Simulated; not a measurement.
Structure of amorphous Si₂₄O₅₁In₂ (periodic cell):

```yaml
crystal:
  lattice:
    - [10.47468, 0.03507, 0.23146]
    - [0.03507, 10.50227, -0.35487]
    - [0.23146, -0.35487, 10.58671]
  atoms:
    - { symbol: Si, position: [0.91489, 0.75706, 0.21830] }
    - { symbol: Si, position: [0.25197, 0.92130, 0.53353] }
    - { symbol: Si, position: [0.51096, 0.57854, 0.24716] }
    - { symbol: Si, position: [0.04648, 0.77890, 0.97658] }
    - { symbol: Si, position: [0.98509, 0.82355, 0.47816] }
    - { symbol: Si, position: [0.71161, 0.19569, 0.01251] }
    - { symbol: Si, position: [0.59518, 0.67057, 0.97573] }
    - { symbol: Si, position: [0.40914, 0.99738, 0.28658] }
    - { symbol: Si, position: [0.17227, 0.23281, 0.17925] }
    - { symbol: Si, position: [0.79795, 0.89886, 0.02591] }
    - { symbol: Si, position: [0.06013, 0.28945, 0.46187] }
    - { symbol: Si, position: [0.33267, 0.08848, 0.78621] }
    - { symbol: Si, position: [0.79227, 0.25311, 0.37916] }
    - { symbol: Si, position: [0.23474, 0.98700, 0.05453] }
    - { symbol: Si, position: [0.77881, 0.52072, 0.34245] }
    - { symbol: Si, position: [0.45486, 0.32168, 0.10851] }
    - { symbol: Si, position: [0.61082, 0.06007, 0.36276] }
    - { symbol: Si, position: [0.68959, 0.88779, 0.55905] }
    - { symbol: Si, position: [0.14575, 0.28775, 0.74235] }
    - { symbol: Si, position: [0.94329, 0.55050, 0.56000] }
    - { symbol: Si, position: [0.44910, 0.70489, 0.49267] }
    - { symbol: Si, position: [0.98303, 0.31113, 0.98218] }
    - { symbol: Si, position: [0.58013, 0.39035, 0.86847] }
    - { symbol: Si, position: [0.02090, 0.52794, 0.82304] }
    - { symbol: O, position: [0.03394, 0.44342, 0.48260] }
    - { symbol: O, position: [0.47168, 0.13585, 0.34487] }
    - { symbol: O, position: [0.82033, 0.87101, 0.17438] }
    - { symbol: O, position: [0.67896, 0.28997, 0.48243] }
    - { symbol: O, position: [0.56661, 0.64748, 0.12509] }
    - { symbol: O, position: [0.59007, 0.23704, 0.11391] }
    - { symbol: O, position: [0.35932, 0.97404, 0.14275] }
    - { symbol: O, position: [0.15203, 0.26381, 0.33283] }
    - { symbol: O, position: [0.62520, 0.53113, 0.33668] }
    - { symbol: O, position: [0.32412, 0.24347, 0.13703] }
    - { symbol: O, position: [0.01083, 0.81215, 0.32416] }
    - { symbol: O, position: [0.70995, 0.78177, 0.96736] }
    - { symbol: O, position: [0.11715, 0.24493, 0.59369] }
    - { symbol: O, position: [0.55384, 0.92913, 0.28438] }
    - { symbol: O, position: [0.28551, 0.23494, 0.77335] }
    - { symbol: O, position: [0.13537, 0.08386, 0.13877] }
    - { symbol: O, position: [0.14430, 0.44376, 0.76474] }
    - { symbol: O, position: [0.79991, 0.54205, 0.49764] }
    - { symbol: O, position: [0.64076, 0.02202, 0.50514] }
    - { symbol: O, position: [0.17606, 0.84636, 0.02292] }
    - { symbol: O, position: [0.70220, 0.89008, 0.70926] }
    - { symbol: O, position: [0.64226, 0.53344, 0.90603] }
    - { symbol: O, position: [0.93797, 0.88824, 0.94995] }
    - { symbol: O, position: [0.82503, 0.37700, 0.29264] }
    - { symbol: O, position: [0.95397, 0.45752, 0.94258] }
    - { symbol: O, position: [0.44761, 0.57350, 0.56224] }
    - { symbol: O, position: [0.48403, 0.07356, 0.80369] }
    - { symbol: O, position: [0.99468, 0.69825, 0.09381] }
    - { symbol: O, position: [0.03995, 0.23578, 0.84871] }
    - { symbol: O, position: [0.00675, 0.68654, 0.53794] }
    - { symbol: O, position: [0.06703, 0.67360, 0.85784] }
    - { symbol: O, position: [0.53541, 0.37751, 0.72824] }
    - { symbol: O, position: [0.32522, 0.78705, 0.55133] }
    - { symbol: O, position: [0.91843, 0.53000, 0.70956] }
    - { symbol: O, position: [0.26392, 0.03765, 0.91540] }
    - { symbol: O, position: [0.09545, 0.91509, 0.53665] }
    - { symbol: O, position: [0.42503, 0.67729, 0.33933] }
    - { symbol: O, position: [0.73751, 0.12679, 0.29845] }
    - { symbol: O, position: [0.83579, 0.86414, 0.49849] }
    - { symbol: O, position: [0.29840, 0.96389, 0.39219] }
    - { symbol: O, position: [0.44101, 0.44486, 0.21074] }
    - { symbol: O, position: [0.28695, 0.01234, 0.65632] }
    - { symbol: O, position: [0.08575, 0.32258, 0.09543] }
    - { symbol: O, position: [0.48094, 0.74258, 0.90864] }
    - { symbol: O, position: [0.45703, 0.37426, 0.96798] }
    - { symbol: O, position: [0.68284, 0.27287, 0.88826] }
    - { symbol: O, position: [0.84049, 0.63403, 0.26858] }
    - { symbol: O, position: [0.92669, 0.21354, 0.43926] }
    - { symbol: O, position: [0.58638, 0.77805, 0.51199] }
    - { symbol: O, position: [0.71912, 0.03321, 0.99963] }
    - { symbol: O, position: [0.85827, 0.23869, 0.04250] }
    - { symbol: In, position: [0.58249, 0.44098, 0.56088] }
    - { symbol: In, position: [0.55736, 0.90314, 0.83949] }
```

Methods: PBE, scalar-relativistic without spin-orbit coupling; r2SCAN, scalar-relativistic without spin-orbit coupling; HSE06, scalar-relativistic without spin-orbit coupling. Neutral PBE cell, which sets geometry, pressure and energy: sampling: a 2×2×2 Γ-centred mesh; Fermi-Dirac width 0.02 eV; no spin polarisation. Exact exchange is cut at the faces of this 10 Å cell, which leaves hybrid gaps a finite-size error.

A CHGNet melt-quench gave the starting glass, which DFT then relaxed. O atoms were pushed apart under 1.9 Å during the dynamics, to hinder bonds among them. The hot cell started wider than the set density and was brought back towards it in steps. It is the lowest in DFT energy of 2 quenches. It is a model cell: composition and starting density were chosen by hand, and all elements were melted together. No dispersion term was used. Its density started from a set value of 2.47 and ended at 2.46 g/cm³. The simulated quench (nominally 320 K/ps over its main leg) is rapid and tends to freeze in more defects than a deposited or slowly cooled glass has. One small periodic cell is one sample of the glass; other quenches scatter about these values. Volume and shape were free in the relaxation.

Task: Give the pressure and the spacing of the highest filled and lowest empty levels.

Result: 
* **Pressure on a 2×2×2 Γ-centred mesh**: 0.00 GPa
* **Largest force and stress component on that mesh (the relaxation ran on the zone centre alone)**: 0.04 eV/Å and 0.0 GPa
* **Level gap on a 2×2×2 Γ-centred mesh (PBE)**: 3.71 eV
* **Level gap at the zone centre (PBE)**: 3.76 eV
* **Level gap at the zone centre (r2SCAN)**: 4.31 eV
* **Level gap at the zone centre (HSE06)**: 5.52 eV
* **Distance between the nearest levels spread over more than a fifth of the atoms or a third of the atoms of their main element (six at least) (PBE, zone centre)**: 3.96 eV

Task: At PBE and the zone centre, how localised are the states just below and above the Fermi level (participation number: the atoms over which a state spreads)?

Result: The highest filled state is spread over 4.1 atoms' worth, largest on O56, with weights by element (charge in smoothed Voronoi cells) O 0.95, Si 0.03, In 0.01. The lowest empty state is spread over 10.8 atoms' worth, largest on In77, with weights by element (charge in smoothed Voronoi cells) O 0.59, In 0.31, Si 0.10.

At PBE the levels at the filled edge of the gap are localised (band-tail or defect states).

Neighbours within Si-Si 2.60 Å, Si-O 1.90 Å, Si-In 2.78 Å, O-O 1.58 Å, O-In 2.50 Å, In-In 3.12 Å count as bonded. Two cations that share two anions don't count as bonded, nor two that share one unless they lie closer than Si-Si 2.38 Å, Si-In 2.71 Å, In-In 3.04 Å.

Added carriers, by PBE, scalar-relativistic without spin-orbit coupling run with an electronic-structure code on the zone centre alone. Charged cells keep the cell fixed and stand in a uniform background, with no image correction, at a width of 0.01 eV; where the count is odd the moment is locked at 1 μB, unless the neutral cell bore moments. Each starts from the undistorted neutral geometry alone. PBE's self-interaction favours spread-out carriers, so it can miss traps that a hybrid finds.

Task: What happens at PBE when the cell takes an extra electron and the atoms relax?

Result: Relaxation lowers the charged cell by 0.42 eV. The largest moves are O68 0.42 Å, O51 0.40 Å, O46 0.35 Å, O59 0.27 Å. The level that holds the added charge spreads over 5.0 atoms' worth, most on In77 (weight 0.40): a localised (trapped) carrier, which neighbours of that atom can share. No bond crosses its cut-off with a change of over 0.15 Å (metal-metal contacts aside). Made neutral again at that geometry, the cell lies +0.88 eV from the neutral start.

Task: What happens at PBE when the cell takes a hole and the atoms relax?

Result: Relaxation lowers the charged cell by 0.12 eV. The largest moves are In76 0.11 Å, In77 0.11 Å, O56 0.10 Å, O45 0.10 Å. The level that was emptied spreads over 11.9 atoms' worth, most on O56 (weight 0.18): a partly localised carrier. No bond crosses its cut-off with a change of over 0.15 Å (metal-metal contacts aside). Made neutral again at that geometry, the cell lies +0.16 eV from the neutral start.
